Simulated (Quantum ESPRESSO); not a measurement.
Worked example: self-consistent single point of GeSe (Pnma, 8 atoms in the cell) in Quantum ESPRESSO.

Method: PBE, PSlibrary ultrasoft (PBE) pseudopotentials (plane waves; Quantum ESPRESSO).

```
CELL_PARAMETERS angstrom
     11.33595     0.00000     0.00000
      0.00000     3.81408     0.00000
      0.00000     0.00000     4.69748
ATOMIC_POSITIONS crystal
  Ge 0.12910 0.25000 0.11900
  Ge 0.87090 0.75000 0.88100
  Ge 0.37090 0.75000 0.61900
  Ge 0.62910 0.25000 0.38100
  Se 0.84928 0.25000 0.51547
  Se 0.15072 0.75000 0.48453
  Se 0.65072 0.75000 0.01547
  Se 0.34928 0.25000 0.98453
```

Reference input (self-consistent single point, DFT, PBE, plane waves, PSlibrary ultrasoft (PBE) pseudopotentials): ecutwfc = 30 Ry; ecutrho = 180 Ry; occupations = smearing; smearing = gaussian; degauss = 0.000734986 Ry; potentials = {Ge: Ge.pbe-n-rrkjus_psl.1.0.0.UPF, Se: Se.pbe-n-rrkjus_psl.1.0.0.UPF}; K_POINTS = automatic 2 4 3 0 0 0; conv_thr = 1e-10 Ry; mixing_beta = 0.3. This run's input differs from it in these lines:

```diff
@@ -13,4 +13,4 @@
    ntyp = 2
-   ecutwfc = 30
-   ecutrho = 180
+   ecutwfc = 60
+   ecutrho = 360
    occupations = 'smearing'
```

The program printed (abridged):

```
     Self-consistent Calculation

     iteration #  1     ecut=    60.00 Ry     beta= 0.30

---- Real-time Memory Report at c_bands before calling an iterative solver
           200 MiB given to the printing process from OS
           137 MiB allocation reported by mallinfo(arena+hblkhd)
------------------

     Threshold (ethr) on eigenvalues was too large:
     Diagonalizing with lowered threshold

---- Real-time Memory Report at c_bands before calling an iterative solver
           270 MiB given to the printing process from OS
           149 MiB allocation reported by mallinfo(arena+hblkhd)
------------------

   [... lines left out ...]

---- Real-time Memory Report at c_bands before calling an iterative solver
           300 MiB given to the printing process from OS
           191 MiB allocation reported by mallinfo(arena+hblkhd)
------------------

     total energy              =    -130.55099841 Ry
     estimated scf accuracy    <          1.0E-09 Ry

     iteration # 13     ecut=    60.00 Ry     beta= 0.30

---- Real-time Memory Report at c_bands before calling an iterative solver
           300 MiB given to the printing process from OS
           191 MiB allocation reported by mallinfo(arena+hblkhd)
------------------
     End of self-consistent calculation

     the Fermi energy is     5.0636 ev

!    total energy              =    -130.55099841 Ry
     estimated scf accuracy    <          8.1E-11 Ry
     smearing contrib. (-TS)   =      -0.00000000 Ry
     internal energy E=F+TS    =    -130.55099841 Ry

     convergence has been achieved in  13 iterations

     Forces acting on atoms (cartesian axes, Ry/au):

     atom    1 type  1   force =    -0.00501860   -0.00000000   -0.00292617
     atom    2 type  1   force =     0.00501860    0.00000000    0.00292617
     atom    3 type  1   force =     0.00501860    0.00000000   -0.00292617
     atom    4 type  1   force =    -0.00501860    0.00000000    0.00292617
     atom    5 type  2   force =     0.00542909    0.00000000   -0.00335055
   [... lines left out ...]

     Total force =     0.017257     Total SCF correction =     0.000019

          total   stress  (Ry/bohr**3)                   (kbar)     P=        6.23
   0.00003740   0.00000000   0.00000000            5.50        0.00        0.00
   0.00000000   0.00009072   0.00000000            0.00       13.34        0.00
   0.00000000   0.00000000  -0.00000105            0.00        0.00       -0.15

   JOB DONE.
```

The run converged in 13 iterations. Against the reference run the free energy goes down by 3.3 meV/atom, the pressure moves little (0.60 to 0.62 GPa), the largest force moves little (0.167 to 0.164 eV/Å) and the gap on the mesh hardly changes (0.894 to 0.893 eV).

The starting cell comes from a database of computed structures (which also holds hypothetical and non-ambient phases and stackings), without a prior relaxation at this level. Its lattice was rescaled by a random factor within 2.5 % of one.

Cost on one core of a shared machine: roughly 50 s.
